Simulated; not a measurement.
## Amorphous hafnia (Hf40O80)

A CHGNet melt-quench gave the starting glass, which DFT then relaxed. O atoms were pushed apart under 1.9 Å during the dynamics, to hinder bonds among them. The hot cell started wider than the set density and was brought back towards it in steps. It is the lowest in DFT energy of 8 quenches. It is a model cell: composition and starting density were chosen by hand, and all elements were melted together. No dispersion term was used.

Methods: PBE, scalar-relativistic without spin-orbit coupling; r2SCAN, scalar-relativistic without spin-orbit coupling. Geometry, pressure, stress and energy are those of the PBE run. Its sampling: a 2×2×2 Γ-centred mesh; Fermi-Dirac width 0.02 eV; no spin polarisation. Other functionals are single points at the zone centre (r2SCAN at 500 eV), free to take moments where seeds were set. At PBE the levels at the filled edge of the gap are localised (band-tail or defect states).

- Number of atoms in the cell: 120
- Density (held, not predicted): 8.93 g/cm³
- Volume per atom: 13.04 Å³
- Pressure on a 2×2×2 Γ-centred mesh: -2.33 GPa
- Largest force and stress component on that mesh (the relaxation ran on the zone centre alone): 0.03 eV/Å and 2.4 GPa
- Energy relative to HfO2 (P2_1/c) (lowest mix at this level among the phases computed, not always the ambient ones): 0.180 eV/atom
- Level gap on a 2×2×2 Γ-centred mesh (PBE): 3.78 eV
- Level gap at the zone centre (PBE): 3.84 eV
- Level gap at the zone centre (r2SCAN): 4.31 eV

Cut-offs for bonds: Hf-Hf 3.34 Å, Hf-O 2.78 Å, O-O 1.58 Å. Two cations that share two anions don't count as bonded, nor two that share one unless they lie closer than Hf-Hf 3.25 Å.

```
Property                                                                     Value
---------------------------------  -----------------------------------------------
Mean coordination of Hf by anions  6.45 (4 with 5, 17 with 6, 16 with 7, 3 with 8)
Mean coordination of O                       3.23 (4 with 2, 54 with 3, 22 with 4)
Mean Hf-O bond                               2.169 Å (spread 0.154 Å, 258 counted)
Bond angle at Hf                                         mean 102.0°, spread 29.2°
```

Its density started from a set value of 8.93 g/cm³. Cooling (nominally 480 K/ps over its main leg) ran many orders faster than in experiment, which tends to leave more defects and strain. Values belong to this one cell and scatter from quench to quench. The volume was held where the preparation left it and the shape relaxed, at a PBE pressure of -2.3 GPa (tension). Stress components on the final sampling reach 2.4 GPa.
